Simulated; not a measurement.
**Sn: response to strain**

Base system: Sn in the diamond structure (space group Fd-3m, No. 227; a = 6.656 Å; relaxed with 0.1 eV smearing). Axes: x, y, z lie along the cube axes.

Strains are applied to the cell and any free atomic positions relax.

Method: Kohn–Sham DFT with the PBE functional, run with PAW and 420 eV plane waves, no spin-orbit coupling.

Notes on the quantities. energy relative to the base: free energy F.

```csv
variant,energy relative to the base,volume per atom
base,0 meV/atom,36.86 Å³
tensor shear ε_xy = +0.29 %,+0.1 meV/atom,36.86 Å³
tensor shear ε_xy = +0.86 %,(withheld),36.86 Å³
tensor shear ε_xy = +0.57 %,+0.4 meV/atom,36.86 Å³
tensor shear ε_xy = +1.43 %,+2.4 meV/atom,36.85 Å³
tensor shear ε_xy = +2.00 %,+4.6 meV/atom,36.85 Å³
tensor shear ε_xy = +1.71 %,+3.4 meV/atom,36.85 Å³
tensor shear ε_xy = +1.14 %,+1.5 meV/atom,36.86 Å³
```

Problem. What belongs in the blanks?

Solution. 
- tensor shear ε_xy = +0.86 %, energy relative to the base: +0.9 meV/atom

Whether these cells are dynamically stable was not tested.
